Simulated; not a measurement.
**Several settings converged on Sr (Fm-3m, 1 atom in the cell)**

```
Sr
1.0
    0.00000     3.03088     3.03088
    3.03088     0.00000     3.03088
    3.03088     3.03088     0.00000
Sr
1
Direct
  0.00000   0.00000   0.00000
```

Base method: PBE (plane waves, PAW).

Base settings: basis.ecutwfc = 420 eV; kpoints.mp_grid.grid = 9 9 9; hamiltonian.xc = pbe; hamiltonian.pseudopotentials = {kind: paw} (the program's default PAW files); scf.occupations.method = fermi_dirac; scf.occupations.width = 0.1 eV.

The count of work is k-points × plane waves × bands × iterations; it is no time. 

**The width of Fermi-Dirac smearing**

In this ladder: kpoints.mp_grid.grid = 15 15 15.

Narrow widths need finer meshes than wide ones, so the last steps can hold mesh noise.

Only quantities that move along the ladder and can be compared are tabulated; pressure is left out, as mesh noise can rule it at narrow widths, and so are the forces, which vanish by symmetry.

| scf.occupations.width | free energy less the last step's (meV/atom) | energy extrapolated to zero width less the last step's (meV/atom) |
|---|---|---|
| 1 eV | -1887.76 | -228.21 |
| 0.5 eV | -512.85 | -23.31 |
| 0.3 eV | -174.65 | 0.23 |
| 0.2 eV | -65.07 | 0.98 |
| 0.1 eV | 0.00 | 0.00 |

Widest scf.occupations.width that holds the free energy within 5 meV/atom: not settled: the last two steps still differ by 65 meV/atom, over half the tolerance, so the ladder does not show it.

Widest scf.occupations.width that holds the energy extrapolated to zero width within 2 meV/atom of the last step, with all finer ones: 0.3 eV; the step before is off by 23 meV/atom.

The extrapolation to zero width removes most of the smearing's effect on the energy.

**The width of Methfessel-Paxton smearing**

In this ladder: kpoints.mp_grid.grid = 15 15 15; scf.occupations.method = methfessel_paxton.

Narrow widths need finer meshes than wide ones, so the last steps can hold mesh noise.

Only quantities that move along the ladder and can be compared are tabulated; pressure is left out, as mesh noise can rule it at narrow widths, and so are the forces, which vanish by symmetry.

| scf.occupations.width | free energy less the last step's (meV/atom) |
|---|---|
| 1 eV | 8.02 |
| 0.5 eV | 2.23 |
| 0.3 eV | -1.02 |
| 0.2 eV | -1.12 |
| 0.1 eV | -0.22 |
| 0.05 eV | 0.00 |

Widest scf.occupations.width that holds the free energy within 2 meV/atom of the last step, with all finer ones: 0.3 eV; the step before is off by 2.2 meV/atom.

**The mesh under tetrahedron occupations**

In this ladder: scf.occupations.method = tetrahedron; scf.occupations.width = default.

Only quantities that move along the ladder and can be compared are tabulated.

```csv
kpoints.mp_grid.grid,free energy less the last step's (meV/atom),pressure (GPa),count of work / last
4 4 4,-34.05,-0.41,0.028
5 5 5,-15.72,-0.31,0.025
6 6 6,27.68,-0.13,0.049
8 8 8,-4.01,-0.33,0.088
9 9 9,1.70,-0.27,0.089
11 11 11,-1.42,-0.32,0.17
14 14 14,-0.44,-0.30,0.32
18 18 18,-0.15,-0.28,0.59
22 22 22,0.00,-0.28,1.0
```

Coarsest kpoints.mp_grid.grid that holds the pressure within 0.1 GPa of the last step, with all finer ones: 8 8 8, at 0.088 of the last step's count of work; the step before is off by 0.15 GPa.

Coarsest kpoints.mp_grid.grid that holds the free energy within 5 meV/atom of the last step, with all finer ones: 8 8 8, at 0.088 of the last step's count of work; the step before is off by 28 meV/atom.

On the base run: the starting cell has typed, rounded lattice constants, without a prior relaxation at this level. Its lattice was rescaled by up to half a per cent. The program's pressure includes its estimate of the finite-basis (Pulay) stress.

Left out of this page: 4 runs of the series outside the window shown, repeating another row's setting, or not comparable.

Keys are those of the program.
